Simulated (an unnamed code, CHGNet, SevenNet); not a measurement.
**Lattice parameter a of WO3 (Pm-3m, No. 221, 4 atoms in the cell; start mp-19390; a measured phase of this formula has another space group) at several levels of theory**

No measured value is used here.

```json
[
 {"level (code)": "CHGNet 0.3.0", "value (Å)": "3.865"},
 {"level (code)": "SevenNet-0", "value (Å)": "3.861"},
 {"level (code)": "SevenNet-l3i5", "value (Å)": "3.862"},
 {"level (code)": "LDA (unnamed code)", "value (Å)": "(withheld)"},
 {"level (code)": "PBE (unnamed code)", "value (Å)": "3.826"},
 {"level (code)": "PBE-D3(BJ) (unnamed code)", "value (Å)": "(withheld)"}
]
```

### Question
Some entries are withheld; supply them.

### Answer

- LDA (unnamed code), value (Å): 3.777
- PBE-D3(BJ) (unnamed code), value (Å): 3.816

Density-functional levels without +SOC have no spin–orbit coupling. At every level here, LDA included, the relaxation could not lower the start's symmetry, so the cell can be a saddle point above a distorted one. PBE-D3(BJ): a distance lies near a switch of the dispersion term, which can move the cell. The unnamed code's density-functional and Hartree–Fock values are scalar-relativistic unless marked +SOC, with PAW data made under PBE.

Machine-learned potentials (CHGNet 0.3.0, SevenNet-0, SevenNet-l3i5) are trained on PBE and PBE+U data, so they need not match plain PBE: a solid inside that data is no test of them.

A start named mp-… is a Materials Project structure, which need not be a measured phase.
